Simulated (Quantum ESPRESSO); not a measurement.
Output of a Quantum ESPRESSO run (abridged):

```
     Message from routine setup:
     using ibrav=0 with symmetry is DISCOURAGED, use correct ibrav instead
     G-vector sticks info
     --------------------
     sticks:   dense  smooth     PW     G-vecs:    dense   smooth      PW
     Sum        3081    2463    677               107877    77341   11057

     bravais-lattice index     =            0
     lattice parameter (alat)  =      14.3180  a.u.
     unit-cell volume          =    2259.5683 (a.u.)^3
     number of atoms/cell      =           14
     number of atomic types    =            2
     number of electrons       =       114.00
     number of Kohn-Sham states=           68
     kinetic-energy cutoff     =      40.0000  Ry
     charge density cutoff     =     200.0000  Ry
     scf convergence threshold =      1.0E-11
     mixing beta               =       0.7000
     number of iterations used =            8  plain     mixing
     Exchange-correlation= SLA  PW   PSX  PSC
                           (   1   4  10   8   0   0   0)

     crystal axes: (cart. coord. in units of alat)
               a(1) = (  -0.577350   0.577350   0.577350 )
               a(2) = (   0.577350  -0.577350   0.577350 )
               a(3) = (   0.577350   0.577350  -0.577350 )

     reciprocal axes: (cart. coord. in units 2 pi/alat)
               b(1) = (  0.000000  0.866025  0.866025 )
               b(2) = (  0.866025  0.000000  0.866025 )
               b(3) = (  0.866025  0.866025  0.000000 )

     ./la_pbesol_v1.uspp.F.UPF
     Pseudo is Ultrasoft + core correction, Zval = 11.0
     Using radial grid of  995 points,  8 beta functions with:
     Q(r) pseudized with  8 coefficients,  rinner =    1.700   1.700   1.700
                                                       1.700   1.700   1.700
                                                       1.700

     ./s_pbesol_v1.4.uspp.F.UPF
     Pseudo is Ultrasoft + core correction, Zval =  6.0
   [... lines left out ...]
        14        S      tau(  14) = (  0.5000000  0.0000000  0.3507600  )

     number of k points=    10  Gaussian smearing, width (Ry)=  0.0100
                       cart. coord. in units 2pi/alat
        k(    1) = (   0.0000000   0.0000000   0.0000000), wk =   0.0160000
        k(    2) = (   0.1732051   0.1732051   0.0000000), wk =   0.1920000
        k(    3) = (   0.3464102   0.3464102   0.0000000), wk =   0.1920000
        k(    4) = (   0.3464102   0.1732051   0.1732051), wk =   0.3840000
        k(    5) = (   0.5196152   0.3464102   0.1732051), wk =   0.3840000
        k(    6) = (   0.3464102   0.3464102   0.3464102), wk =   0.1280000
        k(    7) = (   0.0000000   0.0000000   0.3464102), wk =   0.0960000
        k(    8) = (   0.0000000  -0.1732051   0.5196152), wk =   0.3840000
        k(    9) = (  -0.6928203  -0.1732051  -0.1732051), wk =   0.1280000
        k(   10) = (   0.0000000   0.0000000   0.6928203), wk =   0.0960000

     Dense  grid:   107877 G-vectors     FFT dimensions: (  72,  72,  72)

     Smooth grid:    77341 G-vectors     FFT dimensions: (  60,  60,  60)

     Initial potential from superposition of free atoms

     starting charge     113.8234, renormalised to     114.0000

     negative rho (up, down):  4.584E-01 0.000E+00
     Self-consistent Calculation

     iteration #  1     ecut=    40.00 Ry     beta= 0.70
     Davidson diagonalization with overlap

---- Real-time Memory Report at c_bands before calling an iterative solver
          1011 MiB given to the printing process from OS
           229 MiB allocation reported by mallinfo(arena+hblkhd)
------------------
     ethr =  1.00E-02,  avg # of iterations =  2.0

     Threshold (ethr) on eigenvalues was too large:
     Diagonalizing with lowered threshold

     Davidson diagonalization with overlap

---- Real-time Memory Report at c_bands before calling an iterative solver
          1177 MiB given to the printing process from OS
           246 MiB allocation reported by mallinfo(arena+hblkhd)
------------------
     ethr =  3.73E-04,  avg # of iterations =  3.6

     negative rho (up, down):  3.755E-01 0.000E+00

     total energy              =    -807.35270759 Ry
     estimated scf accuracy    <       0.38633415 Ry

     iteration #  2     ecut=    40.00 Ry     beta= 0.70
     Davidson diagonalization with overlap

   [... lines left out ...]
     estimated scf accuracy    <       0.00463449 Ry

   [... 12 blocks of this kind left out ...]

     iteration # 16     ecut=    40.00 Ry     beta= 0.70
     Davidson diagonalization with overlap

---- Real-time Memory Report at c_bands before calling an iterative solver
          1218 MiB given to the printing process from OS
           315 MiB allocation reported by mallinfo(arena+hblkhd)
------------------
     ethr =  1.14E-13,  avg # of iterations =  5.4

     negative rho (up, down):  3.107E-01 0.000E+00

     total energy              =    -807.51226143 Ry
     estimated scf accuracy    <          1.2E-11 Ry

     iteration # 17     ecut=    40.00 Ry     beta= 0.70
     Davidson diagonalization with overlap

---- Real-time Memory Report at c_bands before calling an iterative solver
          1218 MiB given to the printing process from OS
           315 MiB allocation reported by mallinfo(arena+hblkhd)
------------------
     ethr =  1.00E-13,  avg # of iterations =  1.0

     negative rho (up, down):  3.107E-01 0.000E+00
     End of self-consistent calculation

          k = 0.0000 0.0000 0.0000 (  9693 PWs)   bands (ev):

   -21.8798 -21.8177 -21.8177 -21.8177 -21.7973 -21.7973  -6.1351  -6.1351
    -6.1351  -5.9811  -5.9811  -5.9811  -5.9175  -5.5779  -5.5779  -5.5779
    -5.4892  -5.4892  -5.3681  -5.3681  -5.3681  -5.3453  -5.3453  -5.3453
    -2.4673  -1.9130  -1.1535  -1.1535  -1.1535  -1.0008  -1.0008  -1.0008
     6.0280   6.0280   6.0280   6.1252   6.1252   6.3448   6.3448   6.9885
     7.3108   7.3108   7.3108   7.6765   8.2018   8.2018   8.2018   8.5194
     8.5194   8.5194   8.7098   8.7098   8.7098   9.2179   9.2179   9.2179
    11.1911  11.1911  11.4839  11.4839  11.4839  12.6075  12.6141  12.6141
    12.6141  12.9740  12.9740  12.9740

     occupation numbers
     1.0000   1.0000   1.0000   1.0000   1.0000   1.0000   1.0000   1.0000
     1.0000   1.0000   1.0000   1.0000   1.0000   1.0000   1.0000   1.0000
     1.0000   1.0000   1.0000   1.0000   1.0000   1.0000   1.0000   1.0000
     1.0000   1.0000   1.0000   1.0000   1.0000   1.0000   1.0000   1.0000
     1.0000   1.0000   1.0000   1.0000   1.0000   1.0000   1.0000   1.0000
     1.0000   1.0000   1.0000   1.0000   1.0000   1.0000   1.0000   1.0000
     1.0000   1.0000   1.0000   1.0000   1.0000   1.0000   1.0000   1.0000
     1.0000   1.0000   0.9841   0.9841   0.9841   0.0000   0.0000   0.0000
     0.0000   0.0000   0.0000   0.0000

          k = 0.1732 0.1732 0.0000 (  9683 PWs)   bands (ev):

   -21.8732 -21.8216 -21.8186 -21.8184 -21.7988 -21.7973  -6.1752  -6.1669
    -6.0883  -6.0733  -5.8861  -5.8801  -5.7862  -5.6599  -5.6219  -5.5704
    -5.5079  -5.4699  -5.4171  -5.3994  -5.3924  -5.3658  -5.3547  -5.3466
    -2.2564  -1.8607  -1.2461  -1.2290  -1.1630  -1.0820  -1.0356  -1.0005
     5.8346   5.9681   6.2218   6.3431   6.3997   6.5078   6.6197   7.0222
     7.2428   7.2591   7.3536   7.6562   8.0075   8.0505   8.1320   8.3509
     8.4361   8.5170   8.5362   8.6219   8.7374   8.7989   9.0065   9.1891
    11.4039  11.5048  11.6094  11.6240  11.7323  12.4095  12.5457  12.6197
    12.8146  12.8733  12.9150  12.9494

     occupation numbers
   [... lines left out ...]
     the Fermi energy is    11.6903 ev
!    total energy              =    -807.51226143 Ry
   [... lines left out ...]
     atom    3 type  1   force =     0.00000000   -0.00000000   -0.00000000
     atom    4 type  1   force =    -0.00000000   -0.00000000   -0.00000000
     atom    5 type  1   force =    -0.00000000    0.00000000   -0.00000000
     atom    6 type  1   force =    -0.00000000   -0.00000000   -0.00000000
     atom    7 type  2   force =     0.00095374    0.00095374    0.00095374
     atom    8 type  2   force =     0.00095374   -0.00095374   -0.00095374
     atom    9 type  2   force =    -0.00095374   -0.00095374    0.00095374
     atom   10 type  2   force =    -0.00095374    0.00095374   -0.00095374
     atom   11 type  2   force =     0.00095374   -0.00095374   -0.00095374
     atom   12 type  2   force =     0.00095374    0.00095374    0.00095374
     atom   13 type  2   force =    -0.00095374    0.00095374   -0.00095374
     atom   14 type  2   force =    -0.00095374   -0.00095374    0.00095374

     Total force =     0.004672     Total SCF correction =     0.000001

     negative rho (up, down):  3.107E-01 0.000E+00
          total   stress  (Ry/bohr**3)                   (kbar)     P=      -35.22
  -0.00023939  -0.00000000  -0.00000000          -35.22       -0.00       -0.00
  -0.00000000  -0.00023939  -0.00000000           -0.00      -35.22       -0.00
  -0.00000000  -0.00000000  -0.00023939           -0.00       -0.00      -35.22

   JOB DONE.
```

Q: Write an input that gives this output.

A: Other spellings and defaults could give the same log, and not every line can be read from it. The input that was run (DFT, PBEsol, plane waves, GBRV 1.5 ultrasoft (PBESOL) pseudopotentials):

```fortran
&CONTROL
   calculation = 'scf',
   prefix = 'la3s4',
   outdir = './tmp/',
   pseudo_dir = './',
   verbosity = 'high',
   tprnfor = .true.,
   tstress = .true.,
/
&SYSTEM
   ibrav = 0,
   nat = 14,
   ntyp = 2,
   ecutwfc = 40,
   ecutrho = 200,
   occupations = 'smearing',
   smearing = 'gauss',
   degauss = 0.0099958,
/
&ELECTRONS
   conv_thr = 1.0e-11,
   mixing_beta = 0.7,
/
ATOMIC_SPECIES
La   138.9055  la_pbesol_v1.uspp.F.UPF
S     32.0600  s_pbesol_v1.4.uspp.F.UPF
ATOMIC_POSITIONS {angstrom}
La    0.000000000    6.561667500    1.093611250
La    0.000000000    2.187222500    3.280833750
La    1.093611250    0.000000000    6.561667500
La    3.280833750    0.000000000    2.187222500
La    6.561667500    1.093611250    0.000000000
La    2.187222500    3.280833750    0.000000000
S     2.840064672    2.840064672    2.840064672
S     0.652842172   -0.652842172    3.721602828
S     1.534380328    5.908825328   -1.534380328
S     3.721602828    0.652842172   -0.652842172
S    -1.534380328    1.534380328    5.908825328
S     0.652842172    0.652842172    0.652842172
S     5.908825328   -1.534380328    1.534380328
S    -0.652842172    3.721602828    0.652842172
K_POINTS {automatic}
5 5 5  0 0 0
CELL_PARAMETERS {bohr}
  -8.266502997     8.266502997     8.266502997
   8.266502997    -8.266502997     8.266502997
   8.266502997     8.266502997    -8.266502997
```

The starting cell comes from a database of computed structures (which also holds hypothetical and non-ambient phases and stackings), without a prior relaxation at this level. With a pressure of about -4 GPa the cell is away from its equilibrium volume at this level.
